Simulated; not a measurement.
Structure of hydrogenated liquid or glassy (it is in mid-quench) silicon nitride (Si30N40H) (periodic cell): The frame is taken from the quench, at a set temperature of 2392 K (mean kinetic temperature of the ramp that ends there 2743 K), run with the CHGNet potential and a short-range wall. N atoms were pushed apart under 1.9 Å during the dynamics, to hinder bonds among them. The volume is set by the preparation, not predicted. It is a model cell: composition and starting density were chosen by hand, and all elements were melted together. Formal charges leave 1 electron over. Levels lie close to the Fermi energy in this frame, and no moments were tried. The stretch lasted under a few ps.

```
CELL_PARAMETERS angstrom
      9.26194     0.00000     0.00000
      0.00000     9.26194     0.00000
      0.00000     0.00000     9.26194
ATOMIC_POSITIONS crystal
  Si 0.23193 0.22014 0.36623
  Si 0.59604 0.33766 0.70301
  Si 0.34192 0.75681 0.73919
  Si 0.89674 0.69836 0.37867
  Si 0.75378 0.43920 0.94844
  Si 0.30629 0.73329 0.10925
  Si 0.24146 0.94847 0.86407
  Si 0.03886 0.92832 0.16340
  Si 0.74721 0.10523 0.26032
  Si 0.42336 0.05307 0.57292
  Si 0.26768 0.41400 0.02815
  Si 0.36631 0.54566 0.34553
  Si 0.90481 0.40943 0.28366
  Si 0.62303 0.77460 0.26770
  Si 0.09060 0.22504 0.07170
  Si 0.72190 0.97209 0.01237
  Si 0.60035 0.50382 0.45157
  Si 0.08721 0.43372 0.54300
  Si 0.93911 0.06454 0.80102
  Si 0.07352 0.81818 0.63574
  Si 0.84431 0.76383 0.81569
  Si 0.84803 0.65879 0.07092
  Si 0.16474 0.58621 0.82937
  Si 0.77344 0.91155 0.53997
  Si 0.54726 0.23834 0.99228
  Si 0.83521 0.26567 0.55580
  Si 0.29531 0.89516 0.40174
  Si 0.02570 0.36375 0.81861
  Si 0.33957 0.43584 0.60816
  Si 0.62994 0.01155 0.73033
  N  0.44283 0.55675 0.52873
  N  0.28542 0.55183 0.16448
  N  0.70401 0.40412 0.56941
  N  0.13785 0.99387 0.32733
  N  0.71049 0.83448 0.69867
  N  0.82090 0.12955 0.68087
  N  0.69965 0.93987 0.35278
  N  0.35017 0.06499 0.40495
  N  0.83289 0.24653 0.37337
  N  0.85789 0.93757 0.90408
  N  0.23730 0.37605 0.43637
  N  0.09852 0.48038 0.95160
  N  0.39311 0.75727 0.30802
  N  0.18238 0.49702 0.68506
  N  0.59231 0.06236 0.90313
  N  0.53839 0.16890 0.61255
  N  0.93607 0.21448 0.90797
  N  0.42748 0.37178 0.93270
  N  0.96604 0.73848 0.22229
  N  0.71099 0.64683 0.37360
  N  0.21581 0.11538 0.01953
  N  0.37175 0.66740 0.92494
  N  0.14244 0.84793 0.03060
  N  0.02615 0.74195 0.77529
  N  0.66473 0.31751 0.86546
  N  0.63199 0.16137 0.15455
  N  0.65672 0.81439 0.08543
  N  0.89969 0.04818 0.13900
  N  0.48051 0.91585 0.67325
  N  0.45808 0.42131 0.76217
  N  0.34454 0.21643 0.08586
  N  0.94893 0.52400 0.43871
  N  0.00294 0.30854 0.65299
  N  0.78156 0.60387 0.86643
  N  0.08380 0.32162 0.22715
  N  0.09041 0.98074 0.73144
  N  0.53463 0.44622 0.30060
  N  0.24571 0.77726 0.57529
  N  0.80302 0.46133 0.13137
  N  0.92506 0.80521 0.53064
  H  0.60305 0.39657 0.20863
```

The numbers are results of PBE, scalar-relativistic without spin-orbit coupling (plane waves to 420 eV, PAW), not measurements. Sampling: the zone centre alone; Fermi-Dirac width 0.1 eV; no spin polarisation, though the count of electrons is odd. One k-point is coarse where levels lie close to the Fermi energy, as here: forces can move by some tenths of an eV/Å on a denser mesh.

### Question
What static pressure (without the ions' kinetic part) does the frame have on this sampling and cutoff?

### Answer
4.90 GPa

### Question
What forces act on the atoms?

### Answer

```tsv
atom	Fx	Fy	Fz
Si1	-1.94	-8.22	-6.32
Si2	1.64	-3.55	-3.19
Si3	3.67	3.06	0.96
Si4	-0.71	-1.26	3.30
Si5	2.82	1.62	0.04
Si6	-1.47	-0.64	-2.01
Si7	-3.89	1.05	2.55
Si8	0.10	-0.76	3.51
Si9	5.72	-1.25	2.64
Si10	-1.57	-0.81	-1.17
Si11	2.82	0.05	2.74
Si12	0.85	0.24	-4.25
Si13	1.74	-3.50	0.64
Si14	-0.35	2.99	0.20
Si15	-5.61	-1.29	-0.11
Si16	-1.42	3.01	2.41
Si17	4.91	0.96	1.08
Si18	-3.75	0.65	-2.09
Si19	1.90	-0.64	0.62
Si20	2.23	4.23	-4.32
Si21	0.70	2.25	-1.10
Si22	0.05	1.30	2.12
Si23	0.18	9.76	2.00
Si24	0.25	-1.15	-1.74
Si25	-0.86	-5.30	1.42
Si26	-0.11	0.53	0.26
Si27	-4.50	-1.93	-1.11
Si28	-2.83	-2.60	3.18
Si29	1.93	-0.97	3.32
Si30	-0.66	1.19	1.47
N31	-0.37	1.34	-1.49
N32	0.11	-0.17	0.79
N33	-0.07	0.14	1.66
N34	-1.61	-2.04	-2.00
N35	0.81	0.82	-1.01
N36	-3.86	-3.02	-3.29
N37	0.14	-0.20	2.57
N38	3.99	3.37	3.32
N39	0.12	0.13	-0.95
N40	0.83	-3.49	-1.77
N41	1.52	4.98	4.93
N42	-0.86	-2.39	1.02
N43	1.16	0.09	-1.71
N44	1.31	-1.92	-4.18
N45	0.01	-0.43	1.10
N46	4.01	4.31	3.06
N47	4.43	3.85	2.44
N48	-1.51	0.99	-3.29
N49	-0.53	0.76	-3.31
N50	-0.63	0.94	0.02
N51	4.25	-0.91	-1.67
N52	-1.97	0.15	-1.40
N53	3.64	-1.02	-0.02
N54	-0.70	-8.46	5.70
N55	2.32	-0.59	1.75
N56	-3.85	2.78	-4.79
N57	0.80	-2.75	1.83
N58	-1.60	0.24	1.49
N59	-3.60	-2.60	-0.78
N60	-5.41	2.19	1.39
N61	-2.43	-0.10	2.05
N62	2.08	-1.79	-1.13
N63	-0.43	0.95	-5.58
N64	-0.43	-2.09	3.06
N65	-0.90	-0.18	-0.07
N66	1.28	3.16	0.61
N67	-1.60	-1.81	-3.18
N68	-0.64	1.07	-2.23
N69	0.57	2.15	-1.66
N70	0.17	0.94	-2.95
H71	-2.39	1.57	2.59
```
(forces in eV/Å)
